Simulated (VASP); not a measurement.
## Mg2Si: transverse stress against strain

Mg2Si (antifluorite, Fm-3m, 21.438 Å³/atom and stress up to 0.01 GPa in the relaxed cell, cube axes along x, y and z) under an equal strain ε along x and y, with z held. PBE in VASP (plane waves, PAW), 480 eV, 8×8×8 Γ-centred mesh, Gaussian smearing 0.05 eV; ions are relaxed, or left where forces stay under 0.02 eV/Å, within the symmetry of each cell. Stress is positive for a compressed cell.

Here s stands for strain and y for stress zz.

| strain (%) | stress zz (GPa) |
|---|---|
| -3.00 | ? |
| -1.50 | 0.77 |
| -1.00 | 0.49 |
| -0.50 | 0.24 |
| 0.00 | -0.01 |
| 0.50 | -0.24 |
| 1.00 | -0.45 |
| 1.50 | -0.65 |

**Question.** Using a straight line, estimate the missing y at s = -3.00 from the other rows, showing the fit.

**Answer.** Means: s 0, y 0.021. About the means, the sum of products is -3.3100 and the sum of squares of s is 7.0000; the slope is their ratio. Least squares gives y = 0.021 - 0.4729·s. Residuals (row less fit): 0.040, -0.004, -0.017, -0.031, -0.025, 0.002, 0.038; standard error 0.031 (degrees of freedom: 5). The slope gives the elastic constant 2C12 = 47 ± 1 GPa (± standard error of the fit, which holds the terms cut off). At the withheld row, y = 0.021 - 0.4729 × (-3.0) = 1.440 GPa. The calculation gives 1.70 GPa, 0.260 GPa above the prediction (11.1 % of the range of y in the table). The row lies outside the fitted rows, so this is an extrapolation. From the scatter of the fitted rows alone, a prediction at this place has a standard error of 0.049 GPa, so the miss is 5.3 times that.

A polynomial of degree 2 through the 12 other runs of the series gives 1.68 there, so most of the miss is curvature that the fit leaves out. This level leaves no gap over 0.05 eV at strain -3.00 %. Rows are the converged runs of the series near zero and its far end, less any whose ions stayed unrelaxed beside relaxed ones; series whose fitted rows scatter by over a few per cent of the range, as at a crossing or softening among them, aren't shown in this form. Most that stay on the fit to the last digits aren't either.
